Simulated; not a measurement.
Step 1 of the relaxation of B interstitial in fcc Ag, charge 0: positions (Å) and forces (eV/Å). Method: PBE, PAW (plane waves to 420 eV). 6×6×6 shifted k-points, no spin polarisation. The relaxation began from host sites. No random moves were made, so the site's symmetry is held. Other starts of this defect can end lower.

```
33
Lattice="8.2969 0.0000 0.0000 0.0000 8.2969 0.0000 0.0000 0.0000 8.2969" Properties=species:S:1:pos:R:3:forces:R:3 pbc="T T T"
Ag     0.0000     0.0000     0.0000   -0.0556   -0.0556   -0.1523
Ag     0.0000     2.0742     2.0742   -3.2194    3.2194   -3.2194
Ag     2.0742     0.0000     2.0742    3.2194   -3.2194   -3.2194
Ag     2.0742     2.0742     0.0000    0.0556    0.0556   -0.1523
Ag     0.0000     0.0000     4.1484   -3.2194   -3.2194    3.2194
Ag     0.0000     2.0742     6.2226   -0.0556    0.0556    0.1523
Ag     2.0742     0.0000     6.2226    0.0556   -0.0556    0.1523
Ag     2.0742     2.0742     4.1484    3.2194    3.2194    3.2194
Ag     0.0000     4.1484     0.0000   -0.0358    0.0374   -0.0374
Ag     0.0000     6.2226     2.0742   -0.0556   -0.1523   -0.0556
Ag     2.0742     4.1484     2.0742    0.0556    0.1523   -0.0556
Ag     2.0742     6.2226     0.0000    0.0358   -0.0374   -0.0374
Ag     0.0000     4.1484     4.1484   -0.0556    0.1523    0.0556
Ag     0.0000     6.2226     6.2226   -0.0358   -0.0374    0.0374
Ag     2.0742     4.1484     6.2226    0.0358    0.0374    0.0374
Ag     2.0742     6.2226     4.1484    0.0556   -0.1523    0.0556
Ag     4.1484     0.0000     0.0000    0.0374   -0.0358   -0.0374
Ag     4.1484     2.0742     2.0742    0.1523    0.0556   -0.0556
Ag     6.2226     0.0000     2.0742   -0.1523   -0.0556   -0.0556
Ag     6.2226     2.0742     0.0000   -0.0374    0.0358   -0.0374
Ag     4.1484     0.0000     4.1484    0.1523   -0.0556    0.0556
Ag     4.1484     2.0742     6.2226    0.0374    0.0358    0.0374
Ag     6.2226     0.0000     6.2226   -0.0374   -0.0358    0.0374
Ag     6.2226     2.0742     4.1484   -0.1523    0.0556    0.0556
Ag     4.1484     4.1484     0.0000    0.0052    0.0052   -0.0052
Ag     4.1484     6.2226     2.0742    0.0374   -0.0374   -0.0358
Ag     6.2226     4.1484     2.0742   -0.0374    0.0374   -0.0358
Ag     6.2226     6.2226     0.0000   -0.0052   -0.0052   -0.0052
Ag     4.1484     4.1484     4.1484    0.0374    0.0374    0.0358
Ag     4.1484     6.2226     6.2226    0.0052   -0.0052    0.0052
Ag     6.2226     4.1484     6.2226   -0.0052    0.0052    0.0052
Ag     6.2226     6.2226     4.1484   -0.0374   -0.0374    0.0358
B      1.0371     1.0371     3.1113    0.0000    0.0000    0.0000
```

The cell's energy here lies 2.51 eV above the relaxed end, reached after 5 steps.
